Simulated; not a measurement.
Consider a (111) superlattice of 11 double layers of MgS and 4 of ZnSe (both in the zinc blende type), in-plane lattice that of MgS; the cell holds Mg11S11Zn4Se4 (MgS held in this type, which need not be the stable form). Offsets are the edge of ZnSe less that of MgS.

Values marked by level come from PBE (plane waves to 420 eV, PAW); r2SCAN (plane waves to 500 eV, PAW); HSE06 (plane waves to 420 eV, PAW). Geometries and values that name no level are of the first. Spin–orbit coupling is left out; PBE gaps are too small against experiment. Its k-point mesh 9×9×1, Fermi–Dirac width 0.01 eV. HSE06 ran on meshes of its own (6×6×2); its edges and gaps are taken over the mesh and over extra points off it, mostly where PBE has its edges.

Problem. Predict its period, gap and band alignment.

Solution. 
```
Item                                                                                    Result
-----------------------------------------------------------------------  ---------------------
period                                                                                 49.50 Å
in-plane lattice vector                                                                4.029 Å
strain of bulk ZnSe held on this lattice, in plane and along the normal  -0.61 %, then +0.38 %
PBE gap of the superlattice over the mesh and listed points off it                     1.50 eV
r2SCAN gap of the superlattice over the mesh and listed points off it                  2.03 eV
valence offset, ZnSe less MgS (PBE)                                                   +1.36 eV
valence offset, ZnSe less MgS (HSE06 edges on the PBE line-up)                        +1.46 eV
```
